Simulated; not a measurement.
## Seebeck coefficient of heavily doped n-type CdS (P6_3mc)

CdS (P6_3mc), n-type; conventional cell a = 4.124 Å, b = 4.124 Å, c = 6.709 Å, α = 90.00°, β = 90.00°, γ = 120.00°. Calculation: PBEsol, rigid bands (plane waves, PAW, scalar-relativistic). Geometry: cell and atoms relaxed with PBEsol. Sums run over bands interpolated from the self-consistent mesh; computed gap 1.09 eV. |S| is the size of the Seebeck coefficient, averaged over directions. Temperature 300 K; every row lies over 1.5 times the effective density of states N_c. For a degenerate gas in one parabolic band with a constant relaxation time, |S| = π²k_B²T·m*/(eħ²(3π²n)^(2/3)), a line through zero in x = (n/10¹⁹ cm⁻³)^(-2/3) with slope 650 μV/K × m*/mₑ.

| electron density (cm⁻³) | x | |S| (μV/K) |
|---|---|---|
| 3e18 | 2.231 | ? |
| 1e19 | 1.000 | 81 |
| 3e19 | 0.481 | 44 |
| 1e20 | 0.215 | 24 |
| 3e20 | 0.104 | 14 |
| 1e21 | 0.046 | 8 |

The 5 complete rows are fitted with a straight line, |S| against x. With u = x - 0.37, the rows have u = 0.63000, 0.11100, -0.15500, -0.26600, -0.32400. Means: u -0.00080000, |S| 34.2. About the means, the sum of products is 46.015 and the sum of squares of u is 0.60897; the slope is their ratio. Least squares gives |S| = 34.3 + 75.6·u. Residuals (row less fit): -0.9, 1.3, 1.4, -0.2, -1.8; standard error 1.6 (degrees of freedom: 3). The slope gives m* ≈ 75.6/650 = 0.116 mₑ, and the line's value at x = 0 is 6 μV/K, where the simple form has zero.

Predict the withheld |S| at x = 2.231 from the fit, and compare with the calculation.

u = 1.86100, so |S| = 34.3 + 75.6 × 1.86100 = 175.0 μV/K. The calculation gives 150 μV/K, 25.0 μV/K below the prediction (17.6 % of the range of |S| in the table). The row lies outside the fitted rows, so this is an extrapolation. From the scatter of the fitted rows alone, a prediction at this place has a standard error of 4.3 μV/K, so the miss is 5.9 times that.

 The withheld row is the least degenerate, at 2.7 times N_c. From the dilute limit the run's density-of-states mass is 0.127 mₑ. Within a few times N_c even one parabolic band lies under the degenerate line, which lowers the slope and lifts the intercept; non-parabolic bands and further valleys enter both too. Series that bend far from a line aren't tabulated. Rigid bands with a gap fixed in temperature, one relaxation time for all states and one kind of carrier; polarons and phonon drag are left out, and so is whether such doping can be reached. Spin-orbit coupling is left out.
